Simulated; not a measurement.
# PbTe (within 0.1 Å of P6₃/mmc, No. 194, 8 atoms in the cell; start mp-2517816; hypothetical NiAs-type structure, not PbTe's stable rock-salt phase): smallest direct gap on the k points sampled by level of theory

No measured value is used here.

```csv
level (code),value (eV),cell (Å³/atom)
r²SCAN,0.47,35.43
r²SCAN+rVV10,[?],34.69
HSE06,0.37,33.95
PBE0,0.86,33.95
r²SCAN0,1.08,33.95
```

Problem. Complete the blanks.

Solution. 
- r²SCAN+rVV10, value (eV): 0.41

At these levels the smallest gap is indirect and lower: r²SCAN 0.38, r²SCAN+rVV10 0.34, HSE06 0.33, PBE0 0.85 eV. Computed values are for a static lattice. Spin–orbit coupling is included only where a level's name says +SOC; with heavier elements it mostly lowers gaps and can invert bands.  Values are at the PBEsol cell; r²SCAN at the level's own relaxed cell; r²SCAN+rVV10 at the level's own relaxed cell. Cutoffs and k meshes differ between the levels. The program's density-functional and Hartree–Fock values are scalar-relativistic unless marked +SOC, with PAW data made under PBE.

A start named mp-… is a Materials Project structure, which need not be a measured phase.
